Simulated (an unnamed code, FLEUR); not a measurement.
An unnamed-code input for a self-consistent single point of ZrGa5Co (P4/mmm, 7 atoms in the cell) (DFT, LDA (PW92), plane waves, PAW files made with PBE):

Unnamed-code input:
```yaml
crystal:
  lattice:
    - [4.10605000, 0.00000000, 0.00000000]
    - [0.00000000, 4.10605000, 0.00000000]
    - [0.00000000, 0.00000000, 6.57231000]
  atoms:
    - { symbol: Zr, position: [0.00000000, 0.00000000, 0.00000000] }
    - { symbol: Ga, position: [0.00000000, 0.50000000, 0.30543000] }
    - { symbol: Ga, position: [0.00000000, 0.50000000, 0.69457000] }
    - { symbol: Ga, position: [0.50000000, 0.00000000, 0.30543000] }
    - { symbol: Ga, position: [0.50000000, 0.00000000, 0.69457000] }
    - { symbol: Ga, position: [0.50000000, 0.50000000, 0.00000000] }
    - { symbol: Co, position: [0.00000000, 0.00000000, 0.50000000] }
kpoints:
  mp_grid: { grid: [5, 5, 3] }
hamiltonian:
  xc: lda
  pseudopotentials: { paw: { folder: ./paw }, kind: paw }
scf:
  occupations: { method: fermi_dirac, width: 0.1 }
output:
  forces: true
  eigenvalues: true
  stress: true
```

Problem. Write the same calculation as an input for FLEUR.

Solution. This is the input that was run; spellings and numerical settings could be chosen otherwise.

Input of the input generator:

```
scf ZrGa5Co
&input film=f /
7.7593099540 0.0000000000 0.0000000000
0.0000000000 7.7593099540 0.0000000000
0.0000000000 0.0000000000 12.4198659061
1.0
1.0 1.0 1.0

7
40 0.0000000000 0.0000000000 0.0000000000
31 0.0000000000 0.5000000000 0.3054300000
31 0.0000000000 0.5000000000 0.6945700000
31 0.5000000000 0.0000000000 0.3054300000
31 0.5000000000 0.0000000000 0.6945700000
31 0.5000000000 0.5000000000 0.0000000000
27 0.0000000000 0.0000000000 0.5000000000

&comp jspins=1 /
&exco xctyp='pz' /
&kpt div1=5 div2=5 div3=3 /
&end /
```

```xml
<?xml version="1.0" encoding="UTF-8" standalone="no"?>
<fleurInput fleurInputVersion="0.39">
   <comment>
      scf ZrGa5Co                                                                                         
   </comment>
   <calculationSetup>
      <cutoffs Kmax="3.8" Gmax="13.3" GmaxXC="13.3" numbands="0"/>
      <scfLoop itmax="100" minDistance="0.00001" maxIterBroyd="99" imix="Anderson" alpha="0.05" precondParam="0.0" spinf="2.0"/>
      <coreElectrons ctail="T" frcor="F" kcrel="0" coretail_lmax="0"/>
      <xcFunctional name="pz" relativisticCorrections="F"/>
      <magnetism jspins="1"/>
      <soc l_soc="F" theta="0.0" phi="0.0" spav="F"/>
      <expertModes spex="0" secvar="F"/>
      <geometryOptimization l_f="T" forcealpha="1.0" forcemix="BFGS" epsdisp="0.00001" epsforce="0.00001"/>
      <ldaU l_linMix="F" mixParam="0.05" spinf="1.0"/>
   </calculationSetup>
   <cell>
      <bzIntegration valenceElectrons="92.0" mode="hist" fermiSmearingEnergy="0.00367493">
         <kPointListSelection listName="default-1"/>
         <!-- k-points included here -->
         <xi:include xmlns:xi="http://www.w3.org/2001/XInclude" href="kpts.xml"> </xi:include>
      </bzIntegration>
      <!-- symmetry operations included here -->
      <xi:include xmlns:xi="http://www.w3.org/2001/XInclude" href="sym.xml"> </xi:include>
      <bulkLattice scale="1.0">
         <bravaisMatrix>
            <row-1>    7.7593099539999999     0.0000000000000000     0.0000000000000000</row-1>
            <row-2>    0.0000000000000000     7.7593099539999999     0.0000000000000000</row-2>
            <row-3>    0.0000000000000000     0.0000000000000000    12.4198659061000001</row-3>
         </bravaisMatrix>
      </bulkLattice>
   </cell>
   <atomSpecies>
      <species name="Zirconium (Zr)" element="Zr" atomicNumber="40">
         <mtSphere radius="2.68" gridPoints="925" logIncrement="0.014"/>
         <atomicCutoffs lmax="10" lnonsphr="8"/>
         <electronConfig flipSpins="F">
            <coreConfig>(1s1/2) (2s1/2) (2p1/2) (2p3/2) (3s1/2) (3p1/2) (3p3/2) (3d3/2) (3d5/2)</coreConfig>
            <valenceConfig>(4s1/2) (4p1/2) (4p3/2) (5s1/2) (4d3/2) (4d5/2)</valenceConfig>
            <stateOccupation state="(4d3/2)" spinUp="0.4" spinDown="0.4"/>
            <stateOccupation state="(4d5/2)" spinUp="0.6" spinDown="0.6"/>
         </electronConfig>
         <energyParameters s="5" p="5" d="4" f="4"/>
         <lo type="SCLO" l="0" n="4" eDeriv="0"/>
         <lo type="SCLO" l="1" n="4" eDeriv="0"/>
      </species>
      <species name="Gallium (Ga)" element="Ga" atomicNumber="31">
         <mtSphere radius="2.14" gridPoints="737" logIncrement="0.017"/>
         <atomicCutoffs lmax="8" lnonsphr="6"/>
         <electronConfig flipSpins="F">
            <coreConfig>(1s1/2) (2s1/2) (2p1/2) (2p3/2) (3s1/2) (3p1/2) (3p3/2)</coreConfig>
            <valenceConfig>(4s1/2) (3d3/2) (3d5/2) (4p1/2) (4p3/2)</valenceConfig>
            <stateOccupation state="(4p1/2)" spinUp="0.1666666666667" spinDown="0.1666666666667"/>
            <stateOccupation state="(4p3/2)" spinUp="0.3333333333333" spinDown="0.3333333333333"/>
         </electronConfig>
         <energyParameters s="4" p="4" d="3" f="4"/>
         <lo type="HELO" l="2" n="4" eDeriv="0"/>
      </species>
      <species name="Cobalt (Co)" element="Co" atomicNumber="27">
         <mtSphere radius="2.14" gridPoints="737" logIncrement="0.017"/>
         <atomicCutoffs lmax="8" lnonsphr="6"/>
         <electronConfig flipSpins="F">
            <coreConfig>(1s1/2) (2s1/2) (2p1/2) (2p3/2) (3s1/2)</coreConfig>
            <valenceConfig>(3p1/2) (3p3/2) (4s1/2) (3d3/2) (3d5/2)</valenceConfig>
            <stateOccupation state="(3d3/2)" spinUp="1.4" spinDown="1.4"/>
            <stateOccupation state="(3d5/2)" spinUp="2.1" spinDown="2.1"/>
         </electronConfig>
         <energyParameters s="4" p="4" d="3" f="4"/>
         <lo type="SCLO" l="1" n="3" eDeriv="0"/>
      </species>
   </atomSpecies>
   <atomGroups>
      <atomGroup species="Zirconium (Zr)">
         <relPos label="                   1">.0000000000 .0000000000 .0000000000</relPos>
         <force calculate="T" relaxXYZ="TTT"/>
      </atomGroup>
      <atomGroup species="Gallium (Ga)">
         <relPos label="                   2">.0000000000 1.000/2.000 .3054300000</relPos>
         <relPos label="                   3">.0000000000 1.000/2.000 -.3054300000</relPos>
         <relPos label="                   4">1.000/2.000 .0000000000 .3054300000</relPos>
         <relPos label="                   5">1.000/2.000 .0000000000 -.3054300000</relPos>
         <force calculate="T" relaxXYZ="TTT"/>
      </atomGroup>
      <atomGroup species="Gallium (Ga)">
         <relPos label="                   6">1.000/2.000 1.000/2.000 .0000000000</relPos>
         <force calculate="T" relaxXYZ="TTT"/>
      </atomGroup>
      <atomGroup species="Cobalt (Co)">
         <relPos label="                   7">.0000000000 .0000000000 1.000/2.000</relPos>
         <force calculate="T" relaxXYZ="TTT"/>
      </atomGroup>
   </atomGroups>
   <output dos="F" band="F" slice="F">
      <checks vchk="F" cdinf="F"/>
      <bandDOS minEnergy="-.5*Htr" maxEnergy="0.5*Htr" sigma="0.015" storeEVData="T"/>
      <vacuumDOS vacdos="F" integ="F" star="F" nstars="0" locx1="0.0" locy1="0.0" locx2="0.0" locy2="0.0" nstm="0" tworkf="0.0"/>
      <unfoldingBand unfoldBand="F" supercellX="1" supercellY="1" supercellZ="1"/>
      <plotting iplot="0" polar="F">
         <plot TwoD="T" vec1="  1.0  0.0  0.0" vec2="  0.0  1.0  0.0" vec3="  0.0  0.0  1.0" zero="  0.0  0.0  0.0" file="plot"/>
      </plotting>
      <chargeDensitySlicing numkpt="0" minEigenval="0.0" maxEigenval="0.0" nnne="0" pallst="F"/>
      <specialOutput eonly="F"/>
      <magneticCircularDichroism mcd="F" energyLo="-10.0" energyUp="0.0"/>
   </output>
  <!-- We include the file relax.xml here to enable relaxations (see documentation) -->
  <xi:include xmlns:xi="http://www.w3.org/2001/XInclude" href="relax.xml"> <xi:fallback/> </xi:include>
</fleurInput>
```

Basis settings and potentials, where a program has them, do not carry over. This input uses DFT, LDA (Perdew-Zunger), all-electron FLAPW (FLEUR), scalar-relativistic valence. LDA parametrisations can differ slightly between programs. Both were run: largest force 0.011 eV/Å in the unnamed code and 0.013 in FLEUR.

On the unnamed code: the starting cell comes from a database of computed structures (which also holds hypothetical and non-ambient phases and stackings), without a prior relaxation at this level. Spin polarisation is off. With a pressure of about -5 GPa the cell is away from its equilibrium volume at this level.

On FLEUR: the starting cell comes from a database of computed structures (which also holds hypothetical and non-ambient phases and stackings), without a prior relaxation at this level. Spin polarisation is off. Values depend on the basis (sphere radii, cutoffs, local orbitals), which need not be converged.
